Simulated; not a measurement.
ZrAu₂ (I4/mmm, No. 139; cell taken from a computed entry), treated with PBE-D3(BJ) (PAW).

Run with plane-wave cutoff 520 eV, scalar-relativistic PAW data made under PBE.

Computed at the level's own relaxed cell.

Problem. Give the computed lattice constant a and lattice parameter c.

Solution. 
- lattice constant a = 3.547 Å
- lattice parameter c = 8.771 Å

Note: the relaxation could not lower the start's symmetry, so the cell can be a saddle point above a distorted one.

Spin–orbit coupling is not included; it can shift volumes and moduli of such heavy elements.

Computed values are for the static lattice.

Cost on a shared machine: very roughly 9 core-minutes.

The program is a quantum-chemistry and plane-wave code.
